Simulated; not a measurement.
```yaml
crystal:
  lattice:
    - [0.00000, 1.98996, 1.98996]
    - [1.98996, 0.00000, 1.98996]
    - [1.98996, 1.98996, 0.00000]
  atoms:
    - { symbol: Li, position: [0.00000, 0.00000, 0.00000] }
    - { symbol: H, position: [0.50000, 0.50000, 0.50000] }
```

Levels: band masses from r2SCAN, rigid bands; dielectric response from the program with r2SCAN.

Q: Estimate the Fröhlich constants, and say whether a simple weak-coupling or strong-coupling formula can give the polar-limited mobilities at 300 K.

A: electrons: mass 0.31 mₑ, α = 1.01, intermediate coupling to a stiff mode, where neither simple mobility formula holds; holes: mass 0.49 mₑ, α = 1.27, intermediate coupling to a stiff mode, where neither simple mobility formula holds (ε∞ 3.9, static ε 13.4, LO 139 meV).

Model: isotropic Fröhlich coupling of one parabolic band to one effective longitudinal optical (LO) phonon, from the dielectric constants and phonon modes at the zone centre, chosen so that α equals the sum over the polar modes. Acoustic, nonpolar, intervalley and impurity scattering are left out, and they lower the mobility further; with several valleys or bands the averaged mass is a rough stand-in. Semilocal functionals tend to overestimate ε∞, which makes α low and the mobility high.
